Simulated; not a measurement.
# Electron-phonon data for TiN (Fm-3m)

Consider the following.

```xyz
2
Lattice="0.0000 2.0857 2.0857 2.0857 0.0000 2.0857 2.0857 2.0857 0.0000" Properties=species:S:1:pos:R:3 pbc="T T T"
Ti     0.0000     0.0000     0.0000
N      2.0857     2.0857     2.0857
```

Level of theory: LDA, DFPT electron-phonon coupling, linearised Boltzmann equation (plane waves, PAW, scalar-relativistic). Condition of this run: functional LDA. How the cell was made: relaxed with this functional, without spin-orbit coupling.

| Quantity | Result |
|---|---|
| resistivity at 300 K | 13.0 μΩ·cm |
| resistivity at 77 K | 0.36 μΩ·cm |
| electron mean free path at 300 K (weighted by the current that each state carries) | 4.7 nm |
| electron-phonon coupling λ | 0.64 |
| transport coupling λ_tr | 0.88 |
| logarithmic mean phonon energy | 37 meV |
| density of states at the Fermi level | 0.39 states/(eV·spin·cell) |
| Drude plasma energy | 8.0 eV |
| Hall coefficient at 300 K | -9.0 ×10⁻¹¹ m³/C |
| Tc for μ* = 0.10 (anisotropic Eliashberg) | 12.0 K |
| Tc for μ* = 0.13 (anisotropic Eliashberg) | 8.6 K |

A metal at this level (no band gap). Only scattering by harmonic phonons is included (no impurities, grain boundaries, electron-electron scattering or thermal expansion). Spin-orbit coupling is left out. For metals of groups 4 to 10, Tc at these values of μ* can lie well above the measured one. Halving the electron mesh (36x36x36) moves the resistivity by up to 1 % at 300 K, the mean free path by up to 3 %, the coupling by up to 2 %, Tc by up to 5 %. Smearing 0.20 eV; phonons on a 6x6x6 q mesh, which this run doesn't test and which matters most at low temperature. Tc comes from the anisotropic Migdal-Eliashberg equations with μ*, a chosen number, referred to 45 meV.
